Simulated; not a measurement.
Here is the system:

```xyz
4
Lattice="4.0342 0.0000 0.0674 0.0000 4.0342 0.0000 0.0834 0.0000 4.9937" Properties=species:S:1:pos:R:3 pbc="T T T"
Pb     2.1120     0.0000     3.8409
Pb    -0.0115     2.0171     1.1865
O      2.0216     2.0171     0.0341
O     -0.0044     0.0000    -0.0004
```

No spin polarisation.

Calculations: PBE-D3(BJ) (plane waves to 420 eV, PAW, spin-orbit coupling left out). Settings: 8×8×7 k-points, 0.05 eV Fermi–Dirac smearing.

Question: Predict the pressure (mean of the normal stresses, compression positive).

Answer: 0.07 GPa.

Question: Predict the space group.

Answer: P2_1/m (No. 11).

The cells carry an imposed strain or load. Stability against distortions was not tested. The cell was made from PbO (space group P4/nmm, No. 129; layered, stacked along the Cartesian z axis) by this change: tensor shear ε_xz = +1.67 %.

The program is an electronic-structure code.
